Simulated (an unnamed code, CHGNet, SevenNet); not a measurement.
SrBrF (P4/nmm, No. 129, 6 atoms in the cell; start mp-23024): properties by level of theory

```tsv
level (code)	lattice parameter a (Å)	c axis length (Å)
CHGNet 0.3.0	4.194	7.898
CHGNet-r²SCAN	4.167	___
SevenNet-0	4.256	7.518
SevenNet-l3i5	4.232	___
PBEsol (unnamed code)	4.176	___
```

Task: Complete the blanks.

Result: 
- CHGNet-r²SCAN, c axis length (Å): 7.747
- SevenNet-l3i5, c axis length (Å): 7.673
- PBEsol (unnamed code), c axis length (Å): 7.302

Caveats: the relaxation could not lower the start's symmetry, so the cell can be a saddle point above a distorted one (CHGNet 0.3.0, CHGNet-r²SCAN, SevenNet-0, SevenNet-l3i5, PBEsol). The unnamed code's density-functional and Hartree–Fock values are scalar-relativistic unless marked +SOC, with PAW data made under PBE.

The computed numbers hold no vibrational or temperature effects.

A start named mp-… is a Materials Project structure, which need not be a measured phase.
